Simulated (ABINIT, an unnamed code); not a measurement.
An unnamed-code input for a self-consistent single point of TiB₂Mo (Amm2, 4 atoms in the cell) (DFT, LDA (PW92), plane waves, PAW files made with PBE):

Unnamed-code input:
```yaml
# TiB2Mo
crystal:
  lattice:
    - [3.115440, 0.000000, 0.000000]
    - [0.000000, 1.605651, 4.266662]
    - [0.000000, -1.605651, 4.266662]
  atoms:
    - { symbol: Ti, position_ang: [0.000000, -0.000000, 1.256959] }
    - { symbol: B, position_ang: [1.557720, 0.000000, 4.767995] }
    - { symbol: B, position_ang: [0.000000, 0.000000, 3.754151] }
    - { symbol: Mo, position_ang: [1.557720, -0.000000, 7.287629] }
basis:
  ecutwfc: 30.9 Ry
kpoints:
  mp_grid: { grid: [10, 10, 10] }
hamiltonian:
  xc: lda
  pseudopotentials: { paw: { folder: ./paw }, kind: paw }
scf:
  occupations: { method: fermi_dirac, width: 0.0073 Ry }
output:
  forces: true
  eigenvalues: true
  stress: true
```

Question: Write the same calculation as an input for ABINIT.

Answer: This is the input that was run; spellings and numerical settings could be chosen otherwise.

```
# TiB2Mo, JTH v2.0 LDA PAW
pp_dirpath "./"
pseudos "Ti.LDA_PW-JTH.xml, B.LDA_PW-JTH.xml, Mo.LDA_PW-JTH.xml"
acell 3*1.0
rprim
         5.8873283577    0.0000000000    0.0000000000
         0.0000000000    3.0342406417    8.0628226463
         0.0000000000   -3.0342406417    8.0628226463
natom 4
ntypat 3
znucl 22 5 42
typat 1 2 2 3
xcart
         0.0000000000    0.0000000000    2.3753075516
         2.9436641789    0.0000000000    9.0102043073
         0.0000000000    0.0000000000    7.0943163901
         2.9436641789    0.0000000000   13.7716235929
ecut 30
pawecutdg 60
occopt 3
tsmear 0.1 eV
nband 22
kptopt 1
ngkpt 10 10 10
nshiftk 1
shiftk 0 0 0
nstep 80
tolvrs 1.0e-12
prtwf 0
prtden 0
prtvol 1
enunit 2
```

Basis, cutoffs, solver keys and any potentials are the target program's own. This input uses DFT, LDA (PW92), plane waves, PAW (JTH v2.0 LDA PAW). LDA parametrisations can differ slightly between programs. The width in Ry is rounded to four decimals.

The starting cell comes from a database of computed structures (which also holds hypothetical and non-ambient phases and stackings), without a prior relaxation at this level. Its lattice was rescaled by a random factor within 2.5 % of one.
